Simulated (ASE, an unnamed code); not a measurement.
A thermal frame of Li3OCl (antiperovskite; a metastable compound), cell Li24Cl8O8, started from the crystal [in the CHGNet run: it stayed crystalline; mean temperature 681 K (target 700 K); density 1.86 g/cm³, volume +8 % from the start crystal's], from MD with the machine-learned potential CHGNet 0.3.0 in ASE at 700 K. DFT level: PBE (plane waves, PAW; the unnamed code).

* **plane-wave cutoff**: 420 eV
* **k-points**: Γ only
* **Fermi-Dirac width**: 0.060 eV
* **spin**: not polarised; no spin-orbit coupling

A check of the k-sampling: on the last frame of the same run a denser mesh moved the PBE forces by 0.027 eV/Å rms, the static pressure by -0.54 GPa and the free energy by -19 meV/atom.

```yaml
crystal:
  lattice:
    - [8.02197, 0.00000, 0.00000]
    - [0.00000, 8.02197, 0.00000]
    - [0.00000, 0.00000, 8.02197]
  atoms:
    - { symbol: O, position: [0.13860, 0.26509, 0.30881] }
    - { symbol: Cl, position: [0.88831, 0.98915, 0.06386] }
    - { symbol: Li, position: [0.06487, 0.29830, 0.06154] }
    - { symbol: Li, position: [0.12311, 0.01507, 0.28618] }
    - { symbol: Li, position: [0.90953, 0.21584, 0.33400] }
    - { symbol: O, position: [0.09935, 0.23116, 0.84282] }
    - { symbol: Cl, position: [0.91842, 0.00398, 0.55507] }
    - { symbol: Li, position: [0.12556, 0.20455, 0.55202] }
    - { symbol: Li, position: [0.12879, 0.00614, 0.84187] }
    - { symbol: Li, position: [0.87969, 0.24071, 0.78877] }
    - { symbol: O, position: [0.14722, 0.70787, 0.27063] }
    - { symbol: Cl, position: [0.88544, 0.53470, 0.01542] }
    - { symbol: Li, position: [0.13769, 0.75536, 0.04814] }
    - { symbol: Li, position: [0.13057, 0.48826, 0.31538] }
    - { symbol: Li, position: [0.88854, 0.73116, 0.20711] }
    - { symbol: O, position: [0.13874, 0.71554, 0.77207] }
    - { symbol: Cl, position: [0.89160, 0.48770, 0.52059] }
    - { symbol: Li, position: [0.13390, 0.72908, 0.52911] }
    - { symbol: Li, position: [0.14393, 0.48206, 0.81942] }
    - { symbol: Li, position: [0.90731, 0.74596, 0.74882] }
    - { symbol: O, position: [0.65538, 0.23409, 0.31617] }
    - { symbol: Cl, position: [0.38076, 0.99175, 0.05539] }
    - { symbol: Li, position: [0.60314, 0.24109, 0.06849] }
    - { symbol: Li, position: [0.65378, 0.01077, 0.25563] }
    - { symbol: Li, position: [0.42559, 0.21867, 0.26247] }
    - { symbol: O, position: [0.63067, 0.23305, 0.83141] }
    - { symbol: Cl, position: [0.36233, 0.01892, 0.52293] }
    - { symbol: Li, position: [0.61581, 0.25514, 0.56201] }
    - { symbol: Li, position: [0.58312, 0.00007, 0.81515] }
    - { symbol: Li, position: [0.39154, 0.25064, 0.81851] }
    - { symbol: O, position: [0.65886, 0.74246, 0.27995] }
    - { symbol: Cl, position: [0.40004, 0.45522, 0.02584] }
    - { symbol: Li, position: [0.62968, 0.75015, 0.03751] }
    - { symbol: Li, position: [0.69824, 0.48696, 0.32326] }
    - { symbol: Li, position: [0.41375, 0.68761, 0.30579] }
    - { symbol: O, position: [0.64328, 0.74596, 0.80892] }
    - { symbol: Cl, position: [0.41300, 0.48822, 0.54715] }
    - { symbol: Li, position: [0.64961, 0.76890, 0.56199] }
    - { symbol: Li, position: [0.65398, 0.50056, 0.80316] }
    - { symbol: Li, position: [0.34321, 0.76595, 0.74148] }
```

Forces from the machine-learned potential CHGNet 0.3.0 on some atoms (eV/Å):

| atom | Fx Fy Fz |
|---|---|
| Li4 | 0.451 -0.188 -0.029 |
| O6 | 0.935 0.607 -1.006 |
| Li14 | 0.123 -0.071 0.077 |
| Li19 | -0.055 -0.101 -0.006 |
| O21 | -0.123 0.253 -0.558 |
| O26 | 0.140 0.067 -1.061 |

**Question.** Give the DFT forces on the same atoms (eV/Å).

**Answer.** 
| atom | Fx Fy Fz |
|---|---|
| Li4 | 0.500 -0.241 -0.070 |
| O6 | 1.016 0.723 -1.105 |
| Li14 | 0.175 -0.062 0.015 |
| Li19 | -0.085 -0.034 -0.101 |
| O21 | -0.129 0.134 -0.774 |
| O26 | 0.233 -0.112 -1.300 |
